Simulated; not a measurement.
# A computed series for CoO: element substitutions

Base system: CoO in the zinc blende structure (space group F-43m, No. 216; ferromagnetic; a cell from a computed database, its experimental status unchecked).

```xyz
2
Lattice="0.0000 2.1756 2.1756 2.1756 0.0000 2.1756 2.1756 2.1756 0.0000" Properties=species:S:1:pos:R:3 pbc="T T T"
Co     2.1756     2.1756     2.1756
O      3.2634     3.2634     3.2634
```

Each row replaces one element on all its sites; cell and atoms are relaxed.

Level of theory: Kohn–Sham DFT with the PBEsol functional, run with PAW and 420 eV plane waves, without spin-orbit coupling.

```tsv
change	shortest interatomic distance	density
base	188.4 pm	6.04 g/cm³
O → Cl	221.6 pm	?
O → C	182.6 pm	?
Co → Ir	?	?
```

**Question.** What belongs in the blanks?

**Answer.** 
- O → Cl, density: 4.68 g/cm³
- O → C, density: 6.28 g/cm³
- Co → Ir, shortest interatomic distance: 203.6 pm
- Co → Ir, density: 13.31 g/cm³

No phonon test of stability was made. As relaxed here, CoCl, CoC and IrO are hypothetical phases, not in the database extracts checked. Starting moments died away for O → C, and in the base the moment fell from the 3 μB set on Co to 1.86 μB per cell, below that of high-spin Co²⁺; other magnetic solutions, with other bond lengths and densities, may exist. No Hubbard U is applied and the magnetic state is the run's own (CoCl ferromagnetic; CoO ferromagnetic); other magnetic orders, which need larger cells, were not tried and can change the distances and densities. The base started in R3m and relaxed to F-43m at this level. Spin-polarised in the final run: CoCl and base; the other runs are not. An odd electron count without spin: CoC and IrO.
